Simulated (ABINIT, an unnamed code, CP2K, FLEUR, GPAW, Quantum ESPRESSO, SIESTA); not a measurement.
Br (P1, 4 atoms in the cell) computed with different codes at matched settings

Self-consistent single point, at a second geometry (atoms moved at random). First geometry:

```xyz
4
Lattice="2.2559 -3.3587 0.0000 2.2559 3.3587 0.0000 0.0000 0.0000 8.7819" Properties=species:S:1:pos:R:3 pbc="T T T"
Br     3.8847     0.0000     7.8071
Br     2.8830     0.0000     3.4162
Br     1.6288     0.0000     5.3657
Br     0.6271     0.0000     0.9748
```

Second geometry:
```xyz
4
Lattice="2.2559 -3.3587 0.0000 2.2559 3.3587 0.0000 0.0000 0.0000 8.7819" Properties=species:S:1:pos:R:3 pbc="T T T"
Br     3.9061     0.0400     7.8209
Br     2.8343    -0.0105     3.3895
Br     1.6787    -0.0377     5.4000
Br     0.6045     0.0082     0.9534
```

Shared settings, as the unnamed code writes them: kpoints.mp_grid.grid = 5 5 2; scf.occupations.method = fermi_dirac; scf.occupations.width = 0.02 eV. Potentials and cutoffs stand in the table.

```tsv
code	model	ΔF from the first geometry (meV/atom)	pressure (GPa)	largest force (eV/Å)	gap on the mesh (eV)	cutoff
unnamed code	PBE, PAW files	10.4	2.02	1.273	1.731	default
ABINIT	PBE, PAW (JTH v2.0 PBE PAW)	10.6	2.00	1.285	1.734	40 Ry
SIESTA	GGA PBE, numerical atomic orbitals DZP, PseudoDojo PBE standard norm-conserving potentials (rewritten from UPF to PSML)	18.1	1.57	1.903	1.670	grid 300 Ry
CP2K	PBE, GPW, DZVP-MOLOPT-SR-GTH basis, GTH-PBE potentials (GTH_POTENTIALS)	19.3	3.28	1.921	1.630	grid 400 Ry
GPAW	PBE, GPAW PAW datasets PBE (gpaw-data 1.0.1)	12.4	2.29	1.445	1.724	550 eV
FLEUR	PBE, all-electron FLAPW (FLEUR), scalar-relativistic valence	11.2	–	1.360	1.729	Kmax 3.9 1/bohr
Quantum ESPRESSO	PBE, PseudoDojo standard norm-conserving (PBE) pseudopotentials	10.5	2.01	1.282	1.702	50 Ry
```

Size of the force on each atom (eV/Å): Sizes of forces hide their directions.

```tsv
code	Br1	Br2	Br3	Br4
unnamed code	1.265	0.465	0.458	1.273
ABINIT	1.277	0.476	0.468	1.285
SIESTA	1.893	1.027	1.018	1.903
CP2K	1.910	1.033	1.024	1.921
GPAW	1.437	0.600	0.592	1.445
FLEUR	1.352	0.533	0.525	1.360
Quantum ESPRESSO	1.273	0.478	0.471	1.282
```

A dash marks a value that a program does not give, or that is left out as unsure.

Gaps are read on the mesh.

The spread over the programs that give each value: ΔF from the first geometry within 8.9 meV/atom; pressure within 1.71 GPa; largest force within 0.648 eV/Å; gap on the mesh within 0.104 eV.

SIESTA and CP2K use small atom-centred bases, whose incompleteness enters pressures, forces and empty levels differently from a plane-wave cutoff. FLEUR treats all electrons, but the usual bases taken here (sphere radii, linearisation, local orbitals, empty states) were not tested for convergence, so the values are no reference for the others. The unnamed code's pressure is given at a fixed set of plane waves, as the other plane-wave codes print theirs. In the pressure, CP2K (by 1.27) lies more than 1 GPa from the median of the plane-wave programs. In the force vectors, SIESTA (by 0.620), CP2K (by 0.640) and GPAW (by 0.162) lie more than 0.08 eV/Å from the median of the plane-wave programs.

The starting cell has typed, rounded lattice constants, without a prior relaxation at this level. Its lattice was rescaled by a random factor within 2.5 % of one. For this run, on top of that: atoms moved at random.

Keys are those of the unnamed code.
